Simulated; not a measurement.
Cd with two functionals, pressure 0.3 GPa

Base system: Cd in the hcp (Mg type) structure (space group P6_3/mmc, No. 194; a = 3.016 Å, c = 5.822 Å).

(Cell as relaxed with PBE.)

Levels (PAW, earlier PAW set): PBE (420 eV, no SOC); r2SCAN (500 eV, scalar-relativistic without spin-orbit coupling).

Each level relaxes its own structure.

```json
[
 {"base": "volume per atom", "PBE": "22.93 Å³", "r2SCAN": "22.04 Å³"},
 {"base": "lattice parameter a", "PBE": "3.016 Å", "r2SCAN": "2.962 Å"},
 {"base": "band gap", "PBE": "zero", "r2SCAN": "zero"}
]
```

The change: cell and atoms relaxed at a pressure of 0.3 GPa.

```json
[
 {"quantity": "lattice parameter a", "PBE": "3.012 Å", "r2SCAN": "…"},
 {"quantity": "c/a ratio", "PBE": "1.923", "r2SCAN": "…"}
]
```

### Question
What does r2SCAN give?

### Answer

- lattice parameter a, r2SCAN: 2.959 Å
- c/a ratio, r2SCAN: 1.953

PBE's lattice parameter a lies 0.053 Å above r2SCAN's (1.8 %); PBE's c/a ratio lies 0.030 below r2SCAN's. Neither level is exact; r2SCAN is the comparison here, not a measurement.

Load acts through the strain it causes; cell and atoms are relaxed under it. Stability against distortions was not tested. No dispersion term is included. Cd is a metal with an hcp cell stretched along c, and its c/a ratio is sensitive to the k-mesh (here 18 × 18 × 8 for both functionals), so the small difference in c/a is less certain than that in a.
